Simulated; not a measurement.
This concerns the energy of the reaction as written. Reaction: cell A + 48 HF (gas) → 24 H2O (gas) + 12 TiF4 (gas). Negative: the products are lower in energy.

Cell A: a slab of TiO2 (rutile, P4₂/mnm) cut along (110), 36 atoms, rectangular cell of 5.93 × 6.57 Å (38.9 Å²), symmetry Pmmm within 0.02 Å, 9.0 Å thick under 16 Å of vacuum, in-plane vectors held at the crystal's; planes from bottom to top: (O2 | Ti4O4 | O2) × 3; all atoms within 0.5 Å of the crystal's sites, in a cell too small to show a reconstruction; spin state with PBE: run without spin, k-point mesh 4×4×1.
```yaml
crystal:
  lattice:
    - [5.92771, 0.00000, 0.00000]
    - [0.00000, 6.56664, 0.00000]
    - [0.00000, 0.00000, 25.13657]
  atoms:
    - { symbol: Ti, position: [0.00000, 0.25000, 0.36424] }
    - { symbol: Ti, position: [0.25000, 0.75000, 0.37480] }
    - { symbol: O, position: [0.25000, 0.25000, 0.32114] }
    - { symbol: O, position: [0.25000, 0.25000, 0.42263] }
    - { symbol: O, position: [0.00000, 0.93517, 0.36261] }
    - { symbol: O, position: [0.00000, 0.56483, 0.36261] }
    - { symbol: Ti, position: [0.00000, 0.75000, 0.50000] }
    - { symbol: Ti, position: [0.25000, 0.25000, 0.50000] }
    - { symbol: O, position: [0.25000, 0.75000, 0.44845] }
    - { symbol: O, position: [0.25000, 0.75000, 0.55155] }
    - { symbol: O, position: [0.00000, 0.45482, 0.50000] }
    - { symbol: O, position: [0.00000, 0.04518, 0.50000] }
    - { symbol: Ti, position: [0.00000, 0.25000, 0.63576] }
    - { symbol: Ti, position: [0.25000, 0.75000, 0.62520] }
    - { symbol: O, position: [0.25000, 0.25000, 0.57737] }
    - { symbol: O, position: [0.25000, 0.25000, 0.67886] }
    - { symbol: O, position: [0.00000, 0.93517, 0.63739] }
    - { symbol: O, position: [0.00000, 0.56483, 0.63739] }
    - { symbol: Ti, position: [0.50000, 0.25000, 0.36424] }
    - { symbol: Ti, position: [0.75000, 0.75000, 0.37480] }
    - { symbol: O, position: [0.75000, 0.25000, 0.32114] }
    - { symbol: O, position: [0.75000, 0.25000, 0.42263] }
    - { symbol: O, position: [0.50000, 0.93517, 0.36261] }
    - { symbol: O, position: [0.50000, 0.56483, 0.36261] }
    - { symbol: Ti, position: [0.50000, 0.75000, 0.50000] }
    - { symbol: Ti, position: [0.75000, 0.25000, 0.50000] }
    - { symbol: O, position: [0.75000, 0.75000, 0.44845] }
    - { symbol: O, position: [0.75000, 0.75000, 0.55155] }
    - { symbol: O, position: [0.50000, 0.45482, 0.50000] }
    - { symbol: O, position: [0.50000, 0.04518, 0.50000] }
    - { symbol: Ti, position: [0.50000, 0.25000, 0.63576] }
    - { symbol: Ti, position: [0.75000, 0.75000, 0.62520] }
    - { symbol: O, position: [0.75000, 0.25000, 0.57737] }
    - { symbol: O, position: [0.75000, 0.25000, 0.67886] }
    - { symbol: O, position: [0.50000, 0.93517, 0.63739] }
    - { symbol: O, position: [0.50000, 0.56483, 0.63739] }
```

Reference: an isolated H2O molecule (singlet) in a box of 11 × 13 × 13 Å.

Reference: an isolated TiF4 molecule (singlet) in a box of 13 × 13 × 14 Å.
```xyz
5

Ti     0.0000     0.0000     0.0000
F      1.0167     1.0167     1.0167
F      1.0167    -1.0167    -1.0167
F     -1.0167     1.0167    -1.0167
F     -1.0167    -1.0167     1.0167
```

Reference: an isolated HF molecule (singlet) in a box of 11 × 11 × 13 Å.

Computed with an electronic-structure code (plane waves, PAW), the program's default PAW set, cutoff 420 eV, 500 eV for r2SCAN. The structures are at rest with PBE, within the held lattices; other levels are single points on them. HSE06 runs on coarser k-point meshes, mended by the PBE difference between the two meshes. Neutral cells; Fermi-Dirac smearing of at most 0.05 eV in the solids, energies taken to zero width. The lattices are those relaxed with PBE, so at other levels the solids can be strained, which adds to the spread. Larger cells are relaxed from a start prepared with the learned potential CHGNet, on a coarser mesh till forces fall under 0.03 eV/Å, which some starts already meet. A dispersion term (D3(BJ), or D4 for r2SCAN) was computed beside these levels and is taken off wherever the name lacks it. No zero-point or thermal terms. No structure search was made; lower ones may exist. No correction for cell size.

### Question
Give the value at the level PBE.

### Answer
-21.83 eV, for cell A + 48 HF (gas) → 24 H2O (gas) + 12 TiF4 (gas).

### Question
How does the value move with the functional?

### Answer
| Functional | value (eV) | less PBE |
|---|---|---|
| r2SCAN | -18.00 | 3.83 |
| HSE06 | -19.43 | 2.40 |

The levels shown span 3.83 eV, from PBE (-21.83) to r2SCAN (-18.00).

The program is an electronic-structure code.
